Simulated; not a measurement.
## Pb under a change: Si on a Pb site, symmetric start

The parent structure is a 12-atom supercell of Pb in the fcc (Cu type) structure (space group Fm-3m, No. 225; a = 4.931 Å) at its relaxed geometry.

One thing is altered: one Pb atom is replaced by Si, atoms relaxed at fixed cell.

Method: PBEsol, PAW, 420 eV (no spin-orbit coupling). k-mesh 6×4×6 (Γ-centred); smearing 0.05 eV (Fermi–Dirac).

```csv
quantity,base,changed,shift
pressure,0.1 GPa,-1.5 GPa,-1.6 GPa
largest displacement of a host atom from its site in the perfect cell,–,0.17 Å,–
shortest distance from the defect site to a host atom,3.49 Å,3.32 Å,–
```

Final structure:

```yaml
crystal:
  lattice:
    - [0.00000, 4.93114, 4.93114]
    - [4.93114, -4.93114, 4.93114]
    - [4.93114, 4.93114, 0.00000]
  atoms:
    - { symbol: Si, position: [0.00000, 0.00000, 0.00000] }
    - { symbol: Pb, position: [0.00000, 0.00000, 0.50000] }
    - { symbol: Pb, position: [0.16116, 0.31557, 0.16116] }
    - { symbol: Pb, position: [0.16116, 0.31557, 0.67768] }
    - { symbol: Pb, position: [0.33333, 0.65742, 0.33333] }
    - { symbol: Pb, position: [0.32232, 0.68443, 0.83884] }
    - { symbol: Pb, position: [0.50000, 0.00000, 0.00000] }
    - { symbol: Pb, position: [0.50000, 0.00000, 0.50000] }
    - { symbol: Pb, position: [0.67768, 0.31557, 0.16116] }
    - { symbol: Pb, position: [0.66667, 0.34258, 0.66667] }
    - { symbol: Pb, position: [0.83884, 0.68443, 0.32232] }
    - { symbol: Pb, position: [0.83884, 0.68443, 0.83884] }
```

The cell is small, so the values are those of an ordered compound at a high defect concentration; dilute-limit values will differ. The defect started on the symmetric site and kept its symmetry, so it may sit on a saddle. All final runs are without spin polarisation. The defect cell is not spin-polarised.
